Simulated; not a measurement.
Take Rh in the fcc (Cu type) structure (space group Fm-3m, No. 225; a = 3.832 Å; relaxed with 0.1 eV smearing) as the base. Axes: x, y, z lie along the cube axes.

Method: plane-wave PAW DFT at the PBE level (unnamed code 420 eV), no SOC.

Now apply this change: uniaxial strain ε_zz = +1.50 %, all other strain components held at zero; the atoms relax in the strained cell.

Problem. Predict the stress tensor and what it implies for the stiffness.

Solution. Stress of the strained cell less that of the base (GPa, compression positive):
```
   -2.5     0.0     0.0
    0.0    -2.5     0.0
    0.0     0.0    -5.8
```

Then −Δσ_ii/ε with ε = 0.0150 gives secant stiffness values (nonlinear terms included at this strain): C33 ≈ 386 GPa, C13 ≈ 168 GPa and C23 ≈ 168 GPa.

Whether these cells are dynamically stable was not tested. All final runs are without spin polarisation.
